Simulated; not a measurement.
zinc blende AlAs, (001) cell, strained to InP (held in plane at the lattice of InP): strain +4.05 and +4.05 % in plane, -4.01 % along the normal after relaxing.

```yaml
crystal:
  lattice:
    - [4.21475, 0.00000, 0.00000]
    - [0.00000, 4.21475, 0.00000]
    - [0.00000, 0.00000, 5.49862]
  atoms:
    - { symbol: Al, position: [0.00000, 0.00000, 0.00000] }
    - { symbol: As, position: [0.50000, 0.00000, 0.25000] }
    - { symbol: Al, position: [0.50000, 0.50000, 0.50000] }
    - { symbol: As, position: [0.00000, 0.50000, 0.75000] }
```

Methods: PBE (plane waves to 420 eV, PAW); PBE with spin-orbit coupling (plane waves to 420 eV, PAW); HSE06 (plane waves to 420 eV, PAW); HSE06 with spin-orbit coupling (plane waves to 420 eV, PAW). Geometries and values that name no level are of the first. Values not marked SOC have no spin–orbit coupling; PBE gaps are too small against experiment. Its k-point mesh 7×7×6, Fermi–Dirac width 0.01 eV. HSE06 ran on meshes of its own (5×5×4, 4×4×3); its edges and gaps are taken over the mesh and over extra points off it, mostly where PBE has its edges.

All levels ran on one geometry.

```tsv
level	mesh	gap (eV)	valence edge over the mean potential (eV)	conduction edge (eV)
PBE	7×7×6	1.12	1.07	2.19
HSE06	5×5×4	1.72	0.65	2.38
PBE+SOC	7×7×6	1.09	1.11	2.19
HSE06+SOC	4×4×3	1.68	0.70	2.38
```
